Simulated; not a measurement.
**NiAl (1 1 0) on alpha cristobalite (1 0 0) (film strained to the substrate, faces as cut)**

A periodic stack without vacuum, NiAl (1 1 0) on alpha cristobalite (1 0 0) (film strained to the substrate, faces as cut): substrate slab Si10O22, film Al15Ni15, surface cells [[0, 1], [-1, 0]] and [[-2, 1], [-1, -1]], film strained by +0.2 and +1.5 %, faces O/O and AlNi/AlNi as cut (like faces can put a slab off its formula).

The start was prepared with a machine-learned potential, and the result is one local minimum, with the in-plane cell held and forces under 0.04 eV/Å; the film can end far from its bulk form.

Level of theory: PBE (plane waves to 420 eV, PAW). No spin–orbit coupling; the runs are not spin-polarised; PBE gaps are too small against experiment. Its k-point mesh 4×5×1, Fermi–Dirac width 0.05 eV.

- interface area = 36.1 Å²
- period = 24.63 Å
- gaps between the outermost planes at the two interfaces = 1.73 and 1.69 Å
- Al–O contacts across the interfaces within 1.22 times the sum of covalent radii = 5, mean 1.86 Å

```xyz
62
Lattice="7.0968 0.0006 0.2373 0.0006 5.0829 -0.0542 -2.0785 -0.7023 24.5785" Properties=species:S:1:pos:R:3 pbc="T T T"
Si     5.7174     3.9808     2.7501
Si     4.0305     1.4446     2.7177
O      6.1383     3.8332     1.1945
O      4.4953     2.9575     3.1130
O      3.7123     1.3183     1.1320
O      5.2284     0.4168     3.1354
O      7.0126     3.6676     3.6907
O      2.6815     1.0991     3.5679
Si     5.5967     3.9936     7.7070
Si     2.1227     0.9802     5.0883
Si     3.8229     1.4501     7.6727
Si     0.3675     3.5224     5.0054
O     -0.9123     3.8073     5.9723
O      4.3628     2.9589     7.9610
O      3.3262     1.3062     6.1375
O      5.0475     0.4245     7.9657
O      1.5836     4.5569     5.3267
O      6.7958     3.7730     8.7875
O      0.8850     2.0123     5.3074
O      2.5739     1.1286     8.6698
Si     5.4851     3.8982    12.8389
Si     1.9623     1.0586    10.1673
Si     3.5324     1.3627    12.7963
Si     0.1746     3.5932    10.0865
O     -1.1292     3.7402    11.0659
O      4.4497     2.6643    13.3396
O      3.1461     1.4700    11.2247
O      4.5449     0.1230    13.0135
O      1.3694     4.6539    10.4348
O     -0.3831     3.9500    13.6379
O      0.7247     2.0900    10.3199
O      2.2330     1.2715    13.7378
Al     4.3897     2.6732    15.6084
Al     2.0068     1.0077    15.4770
Al    -0.3178     4.3373    15.3699
Ni     4.3859     0.1309    15.9426
Ni     2.0945     3.6014    15.8577
Ni    -0.4311     1.7492    15.7980
Al     3.1603     4.3974    17.7593
Al     0.7817     2.7019    17.6246
Al     5.4745     0.9732    17.8771
Ni     3.1183     1.8440    17.6912
Ni     0.7772     0.1631    17.5986
Ni     5.5299     3.5241    17.7484
Al     1.9037     1.0256    19.7212
Al    -0.4665     4.4050    19.5915
Al     4.2412     2.6884    19.7862
Ni     1.8953     3.5682    19.6951
Ni    -0.4571     1.8693    19.5944
Ni     4.2412     0.1380    19.8522
Al     0.6292     2.7273    21.6282
Al    -1.6912     1.0367    21.5705
Al     3.0012     4.4077    21.7937
Ni     0.6854     0.2011    21.7121
Ni    -1.7633     3.5591    21.5921
Ni     3.0085     1.8668    21.8958
Al    -0.6076     4.4393    23.6540
Al     4.1557     2.7671    24.0781
Al     1.7198     1.0282    24.0197
Ni    -0.5930     1.9015    23.4997
Ni     4.2260     0.2830    23.6709
Ni     1.6699     3.4992    23.5629
```
